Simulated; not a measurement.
A periodic model of amorphous Ni₃₈P₁₀: The frame is taken from the quench, at a set temperature of 300 K (mean kinetic temperature of the stretch 306 K), run with the CHGNet potential and a short-range wall. The volume is set by the preparation, not predicted. It is a model cell: composition and starting density were chosen by hand, and all elements were melted together. Levels lie close to the Fermi energy in this frame, and no moments were tried. The stretch lasted under a few ps.

```
Ni19P5
1.0
    8.17123     0.00000     0.00000
    0.00000     8.17123     0.00000
    0.00000     0.00000     8.17123
Ni P
38 10
Direct
  0.90167   0.56275   0.02559
  0.27092   0.95637   0.16558
  0.74381   0.99827   0.32200
  0.47198   0.93239   0.42811
  0.09384   0.21943   0.00817
  0.83380   0.23169   0.14529
  0.08941   0.71905   0.57093
  0.61566   0.71020   0.28482
  0.44582   0.59059   0.77304
  0.63456   0.81426   0.65825
  0.91286   0.96399   0.57147
  0.20229   0.01449   0.48272
  0.41324   0.85872   0.91077
  0.66242   0.05062   0.95503
  0.43705   0.45955   0.29824
  0.16849   0.69371   0.03225
  0.83745   0.50600   0.31676
  0.70743   0.16132   0.60132
  0.00484   0.76808   0.28693
  0.63396   0.44634   0.06837
  0.14591   0.95296   0.81156
  0.11649   0.50623   0.80868
  0.38528   0.07643   0.71357
  0.84724   0.31245   0.85980
  0.60378   0.51501   0.53832
  0.44212   0.24254   0.48349
  0.06187   0.21412   0.67838
  0.24510   0.23694   0.25511
  0.55668   0.31031   0.81800
  0.90290   0.75271   0.79486
  0.94556   0.23755   0.42396
  0.33560   0.44933   0.01795
  0.29074   0.71219   0.35197
  0.88384   0.48204   0.59853
  0.67309   0.73652   0.98276
  0.51931   0.16570   0.19557
  0.18799   0.44075   0.50059
  0.90747   0.91195   0.06754
  0.71290   0.54566   0.79854
  0.89346   0.04346   0.82151
  0.03325   0.05120   0.25905
  0.33402   0.81623   0.63654
  0.43363   0.69290   0.10544
  0.67623   0.30106   0.35858
  0.35743   0.13975   0.98829
  0.82081   0.71468   0.49275
  0.12787   0.51482   0.22687
  0.32356   0.35540   0.71782
```

Calculation: PBE, scalar-relativistic without spin-orbit coupling (plane waves to 420 eV, PAW). Sampling: one k-point at (1/4, 1/4, 1/4); Fermi-Dirac width 0.1 eV; no spin polarisation. One k-point is coarse where levels lie close to the Fermi energy, as here: forces can move by some tenths of an eV/Å on a denser mesh.

Task: What static pressure (without the ions' kinetic part) does the frame have on this sampling and cutoff?

Result: 0.16 GPa

Task: Predict the force on each atom.

Result: 
```csv
atom,Fx,Fy,Fz
Ni1,1.05,-0.47,0.57
Ni2,0.13,-0.42,0.18
Ni3,0.38,-0.24,-0.05
Ni4,0.64,0.56,0.11
Ni5,0.27,-0.34,-0.91
Ni6,-0.32,-0.22,-0.11
Ni7,0.69,-0.28,0.57
Ni8,0.90,0.13,0.70
Ni9,-0.72,0.80,0.15
Ni10,-0.55,0.57,0.23
Ni11,0.16,-0.81,-0.51
Ni12,-0.92,0.11,-0.64
Ni13,-0.07,0.77,-0.48
Ni14,-0.44,0.02,-0.68
Ni15,0.21,0.49,-0.52
Ni16,-0.18,0.95,-0.34
Ni17,0.69,0.02,-1.21
Ni18,-0.34,0.23,0.24
Ni19,-0.50,-0.06,0.77
Ni20,0.09,0.22,0.42
Ni21,-0.53,-0.76,0.42
Ni22,-0.05,-0.48,-0.53
Ni23,1.08,0.75,0.39
Ni24,0.12,0.12,0.09
Ni25,-0.19,-0.21,-0.60
Ni26,-0.49,-0.20,0.52
Ni27,0.96,0.60,0.77
Ni28,-1.27,0.99,0.79
Ni29,-0.40,-0.35,0.15
Ni30,0.28,-0.15,0.22
Ni31,0.08,0.06,-0.51
Ni32,-0.65,-1.21,0.10
Ni33,0.42,-0.14,0.03
Ni34,1.46,-0.69,1.57
Ni35,-0.44,0.50,0.16
Ni36,0.42,-0.36,-0.14
Ni37,-0.16,-0.07,-0.58
Ni38,0.06,0.38,-1.29
P39,0.11,-0.24,0.65
P40,-0.20,0.35,0.34
P41,-0.21,0.10,0.05
P42,0.42,-0.29,-0.04
P43,-0.52,-0.74,0.34
P44,0.20,0.00,0.83
P45,0.15,-0.18,-0.88
P46,-0.23,1.01,-0.76
P47,-0.34,-0.77,0.28
P48,-1.24,-0.06,-0.86
```
(forces in eV/Å)
